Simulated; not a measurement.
Take InP in the zinc blende structure (space group F-43m, No. 216; a = 5.9595 Å) as the base.

(Cell as relaxed with PBE.)

Levels (PAW): PBE (420 eV, no spin-orbit coupling); r2SCAN (500 eV, no spin-orbit coupling).

Each level relaxes its own structure.

```csv
base,PBE,r2SCAN
volume per atom,26.46 Å³,25.76 Å³
lattice parameter a,11.262 bohr,11.163 bohr
band gap,0.44 eV,1.03 eV
```

The change: As replaces 75.0 % of the P, ordered in a cell of 8 atoms (starting symmetry Amm2) and fully relaxed.

```json
[
 {"quantity": "shortest interatomic distance", "PBE": "4.924 bohr", "r2SCAN": "4.874 bohr"},
 {"quantity": "deviation of the volume from the linear (Vegard-type) interpolation", "PBE": "-0.1 %", "r2SCAN": "-0.1 %"}
]
```

PBE's shortest interatomic distance lies 0.050 bohr above r2SCAN's (1.0 %); the two agree on the deviation of the volume from the linear. Neither level is exact; r2SCAN is the comparison here, not a measurement.

Each cell is one ordered arrangement of few atoms, which overstates ordering effects compared with a random alloy. Whether these cells are dynamically stable was not tested. The final runs are not spin-polarised.
